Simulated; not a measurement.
A periodic model of molten Ti$_{17}$Al$_{14}$C$_{17}$O$_{3}$: The frame is taken from the liquid, at a set temperature of 2800 K (mean kinetic temperature of the stretch 2718 K), run with the CHGNet potential and a short-range wall. O atoms were pushed apart under 1.9 Å during the dynamics, to hinder bonds among them. The volume is set by the preparation, not predicted. It is a model cell: composition and starting density were chosen by hand, and all elements were melted together. Levels lie close to the Fermi energy in this frame, and no moments were tried. The stretch lasted under a few ps.

```xyz
51
Lattice="8.5437 0.0000 0.0000 0.0000 8.5437 0.0000 0.0000 0.0000 8.5437" Properties=species:S:1:pos:R:3 pbc="T T T"
Ti     0.7759     2.7102     5.6979
Ti     7.4599     6.1178     4.0140
Ti     5.0922     5.4201     0.0843
Ti     7.8899     7.0669     1.3498
Ti     0.4210     3.2169     2.2939
Ti     1.6097     0.3652     2.7130
Ti     3.0576     3.4602     0.8092
Ti     1.1632     1.5528     0.1983
Ti     3.1925     4.4043     6.0600
Ti     1.9182     5.5839     3.1658
Ti     4.5665     5.0201     3.2017
Ti     3.9855     8.1695     4.3973
Ti     7.0591     3.6116     7.7028
Ti     3.3798     2.6934     3.7837
Ti     5.5415     6.2317     6.0012
Ti     6.7575     0.9095     8.3396
Ti     7.0784     0.9018     4.2483
Al     2.7893     1.5075     6.0891
Al     4.5120     1.3439     1.5574
Al     0.0856     5.7288     6.2250
Al     5.8744     7.3456     2.8638
Al     6.6214     3.7504     4.8509
Al     3.1092     7.1914     1.0685
Al     7.4234     7.6049     6.8925
Al     0.8051     5.1684     8.4959
Al     5.1623     1.8637     6.8708
Al     6.2834     3.7474     1.4954
Al     4.1469     8.3491     7.3686
Al     2.6000     7.0163     5.8347
Al     1.1660     7.5905     7.9105
Al     0.7243     8.3221     5.3568
C      6.2006     5.5503     2.1248
C      2.5912     1.9695     1.9517
C      5.3318     3.0301     3.6426
C      4.7873     3.6767     7.5210
C      3.6517     6.5521     7.8359
C      1.2271     1.3373     4.5046
C      2.2003     3.1429     7.2987
C      3.5054     5.9772     4.7614
C      7.7211     2.5178     0.8825
C      3.5527     5.3677     1.7155
C      4.9989     1.4196     3.7611
C      6.4871     7.7400     4.9990
C      7.7217     0.3169     2.4238
C      7.2121     2.2422     6.3162
C      8.1221     1.2404     1.3746
C      0.8448     3.5884     7.5801
C      4.9924     2.7219     0.2160
O      5.3671     8.3114     1.0063
O      1.1781     3.8369     3.8734
O      0.3205     5.5056     2.1618
```

All values below come from PBE, scalar-relativistic without spin-orbit coupling (plane waves to 420 eV, PAW). Sampling: one k-point at (1/4, 1/4, 1/4); Fermi-Dirac width 0.1 eV; no spin polarisation. One k-point is coarse where levels lie close to the Fermi energy, as here: forces can move by some tenths of an eV/Å on a denser mesh.

Question: What static pressure (without the ions' kinetic part) does the frame have on this sampling and cutoff?

Answer: 9.39 GPa

Question: List the forces that the calculation returns.

Answer: 
```
atom     Fx     Fy     Fz
----  -----  -----  -----
Ti1   -3.82   3.03  -1.20
Ti2    2.42  -1.07  -0.48
Ti3   -1.08   0.65   1.98
Ti4    0.03  -0.64  -0.75
Ti5    1.64   0.66   0.81
Ti6   -1.82  -0.21   0.06
Ti7    0.51   2.18  -2.02
Ti8    1.71   0.94  -1.58
Ti9    1.09  -0.35   1.52
Ti10   1.18  -0.10   0.57
Ti11   2.65  -0.15   2.71
Ti12   2.33   1.74  -2.41
Ti13   2.20  -0.20  -0.81
Ti14  -3.35  -1.84  -0.51
Ti15  -2.13  -0.83  -0.55
Ti16   0.17   0.05   1.56
Ti17  -0.78   1.28   1.13
Al18  -0.09  -0.87   0.38
Al19  -0.67  -1.61   1.28
Al20   1.12  -1.92  -1.15
Al21  -1.95   2.95  -1.91
Al22   1.01   0.07   1.24
Al23  -0.06   0.17   1.41
Al24  -1.65   0.75  -0.06
Al25   0.43   1.94   3.17
Al26   0.60   1.91  -2.88
Al27   0.21  -1.56   3.19
Al28   0.75  -0.70   0.68
Al29  -1.87  -0.63   4.47
Al30   0.52   0.51   0.06
Al31  -0.93  -1.12   0.13
C32    1.55   2.04  -0.62
C33   -1.39  -0.31  -0.85
C34   -0.21  -3.07  -1.36
C35   -0.31   0.89   0.70
C36   -0.48  -0.18  -2.75
C37    1.61  -0.45  -1.86
C38   -2.04  -1.20   1.56
C39    2.85  -1.57  -2.43
C40   -0.75  -0.30  -0.68
C41   -3.07  -0.65  -1.59
C42    0.98   2.09  -0.52
C43   -1.03  -0.70  -0.90
C44    0.33  -0.71  -0.31
C45   -1.37  -0.87  -1.50
C46    0.43  -1.64   2.07
C47    0.77  -1.17  -0.29
C48    1.08   1.24  -0.88
O49   -0.16   1.03   0.30
O50    1.72   0.77   2.20
O51   -0.87  -0.24  -0.35
```
(forces in eV/Å)
